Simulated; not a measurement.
## A computed series for GaP: response to strain

Start from GaP in the zinc blende structure (space group F-43m, No. 216).

```yaml
crystal:
  lattice:
    - [0.00000, 2.72566, 2.72566]
    - [2.72566, 0.00000, 2.72566]
    - [2.72566, 2.72566, 0.00000]
  atoms:
    - { symbol: Ga, position: [0.00000, 0.00000, 0.00000] }
    - { symbol: P, position: [0.25000, 0.25000, 0.25000] }
```

Cartesian axes are those of the cell as printed.

Strains are applied to the cell and any free atomic positions relax; under biaxial strain the out-of-plane vector relaxes too.

All numbers come from r2SCAN (PAW; 500 eV plane waves; no spin-orbit coupling).

Candidates:
(a) biaxial strain +2.50 %, plane normal [001], relaxed out of plane
(b) biaxial strain +2.00 %, plane normal [001], relaxed out of plane
(c) biaxial strain +1.00 %, plane normal [001], relaxed out of plane
(d) biaxial strain +1.50 %, plane normal [001], relaxed out of plane

Notes on the quantities. energy relative to the base: free energy F.

**Question.** Order them by energy relative to the base, lowest first.

**Answer.** (c) biaxial strain +1.00 %, plane normal [001], relaxed out of plane (+1.9 meV/atom), (d) biaxial strain +1.50 %, plane normal [001], relaxed out of plane (+4.2 meV/atom), (b) biaxial strain +2.00 %, plane normal [001], relaxed out of plane (+7.3 meV/atom), (a) biaxial strain +2.50 %, plane normal [001], relaxed out of plane (+11 meV/atom)

Whether these cells are dynamically stable was not tested.
